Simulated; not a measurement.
**KNbO3, pressure series**

Start from KNbO3 (space group P4mm, No. 99).

```xyz
5
Lattice="3.9920 0.0000 0.0000 0.0000 3.9920 0.0000 0.0000 0.0000 4.2285" Properties=species:S:1:pos:R:3 pbc="T T T"
Nb     1.9960     1.9960     1.9410
K      0.0000     0.0000     3.9808
O      1.9960     1.9960     3.7732
O      1.9960     0.0000     1.7195
O      0.0000     1.9960     1.7195
```

Cell and atoms are relaxed at each pressure.

Calculations: PBE, spin-orbit coupling left out, earlier PAW set.

Two rows of this table had their results exchanged by mistake.

```csv
pressure,volume per atom (Å³),shortest distance (Å),band gap
pressure −2 GPa,16.61,1.791,1.65 eV
pressure −1 GPa,16.13,1.791,1.67 eV
pressure 1.8 GPa,13.19,1.846,1.61 eV
pressure 4.2 GPa,12.92,1.859,1.62 eV
pressure 9 GPa,12.53,1.875,1.65 eV
pressure 18 GPa,12.01,1.887,1.72 eV
pressure 30 GPa,10.49,1.807,1.96 eV
pressure 45 GPa,10.95,1.841,1.89 eV
pressure 60 GPa,11.48,1.876,1.80 eV
```

**Question.** Which two?

**Answer.** The rows for pressure 30 GPa and pressure 60 GPa: the volume has to fall steadily with pressure, so 11.48 Å³ belongs to pressure 30 GPa and 10.49 Å³ to pressure 60 GPa.

Load acts through the strain it causes; cell and atoms are relaxed under it. No phonon test of stability was made. No other phases were tried under pressure. This is not the structure that KNbO3 has at room temperature and ambient pressure.
